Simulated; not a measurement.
**A computed series for NaF: pressure series**

Base system: NaF in the rock salt structure (space group Fm-3m, No. 225).

```cif
data_F4Na4
_chemical_formula_sum 'Na4 F4'
_space_group_name_H-M_alt 'Fm-3m'
_space_group_IT_number 225
_space_group_name_Hall '-F 4 2 3'
_cell_length_a 4.62907
_cell_length_b 4.62907
_cell_length_c 4.62907
_cell_angle_alpha 90.000
_cell_angle_beta 90.000
_cell_angle_gamma 90.000
loop_
_atom_site_label
_atom_site_type_symbol
_atom_site_symmetry_multiplicity
_atom_site_Wyckoff_symbol
_atom_site_fract_x
_atom_site_fract_y
_atom_site_fract_z
_atom_site_occupancy
Na1 Na 4 a 0.00000 0.00000 0.00000 1
F1 F 4 b 0.50000 0.50000 0.50000 1
```
(The calculation used a cell of 2 atoms; values per cell refer to that cell.)

Cell and atoms are relaxed at each pressure.

Calculations: Kohn–Sham DFT with the PBEsol functional, run with PAW and 420 eV plane waves, without spin-orbit coupling.

```tsv
variant	lattice parameter a	band gap
base	462.9 pm	6.20 eV
pressure −2 GPa	470.0 pm	5.97 eV
pressure −1 GPa	466.2 pm	6.09 eV
pressure 0.3 GPa	462.0 pm	6.23 eV
pressure 0.7 GPa	460.8 pm	6.27 eV
pressure 1.5 GPa	458.5 pm	6.35 eV
pressure 3 GPa	454.6 pm	6.49 eV
pressure 5 GPa	450.0 pm	6.67 eV
pressure 7.5 GPa	445.1 pm	6.86 eV
pressure 10 GPa	440.8 pm	7.04 eV
```

Load acts through the strain it causes; cell and atoms are relaxed under it. Whether these cells are dynamically stable was not tested. No other phases were tried under pressure.
